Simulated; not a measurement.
# BN under a change: Ga on a B site, symmetric start

Start from a 16-atom supercell of BN in the wurtzite structure (space group P6_3mc, No. 186; a = 2.543 Å, c = 4.207 Å) at its relaxed geometry.

One thing is altered: a neutral Ga on a B site, symmetric start, atoms relaxed at fixed cell.

Method: r2SCAN, PAW, cutoff 500 eV, no SOC, earlier PAW set. Γ-centred 8×8×8 mesh, Fermi–Dirac width 0.01 eV.

Pressure: 43.1 GPa (base 0.0 GPa)
Energy gained by relaxation: 5.14 eV
Largest displacement of a host atom from its site in the perfect cell: 0.28 Å
Mean distance from the defect site to its nearest host atoms: 1.75 Å (base 1.56 Å)

Cost of the whole job for the changed cell (relaxation, final SCF and bands): very roughly 8 core-minutes.

The magnetic state is the one reached from the starting moments; the real material's order can differ, and small cells can't hold many antiferromagnetic ones. The cell is small, so the values are those of an ordered compound at a high defect concentration; dilute-limit values will differ. The defect started on the symmetric site and kept its symmetry, so it may sit on a saddle. Seeded moments were not kept for Ga on a B site. The defect cell is spin-polarised and ends with 0.0 μB.
